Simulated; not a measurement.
Consider AlN in the wurtzite structure (space group P6_3mc, No. 186; a = 3.130 Å, c = 5.018 Å). Axes: x lies along a and z along c of the hexagonal cell.

Computed with PBE, PAW, 420 eV (no spin-orbit coupling).

Strains are applied to the cell and any free atomic positions relax; under biaxial strain the out-of-plane vector relaxes too; under stress the whole cell relaxes.

One change was made to it. Results:

```csv
quantity,base,after
"valence-band top at Γ (three highest levels, from the VBM)","0.00, -0.20, -0.20 eV","0.00, -0.09, -0.09 eV"
band gap,4.03 eV,4.21 eV
```

**Question.** Which change produced these results?
(A) biaxial strain −0.89 %, plane normal [001], relaxed out of plane
(B) isotropic strain −4.41 %
(C) uniaxial strain ε_zz = −4.66 %
(D) uniaxial stress, 1 GPa compression along x
(E) isotropic strain −1.98 %

**Answer.** A, biaxial strain −0.89 %, plane normal [001], relaxed out of plane. For comparison, the band gap in the other runs: uniaxial strain ε_zz = −4.66 % gives 4.15 eV; uniaxial stress, 1 GPa compression along x gives 4.06 eV; isotropic strain −1.98 % gives 4.56 eV; isotropic strain −4.41 % gives 5.10 eV.

Beyond what the load breaks, stability against distortions was not tested.
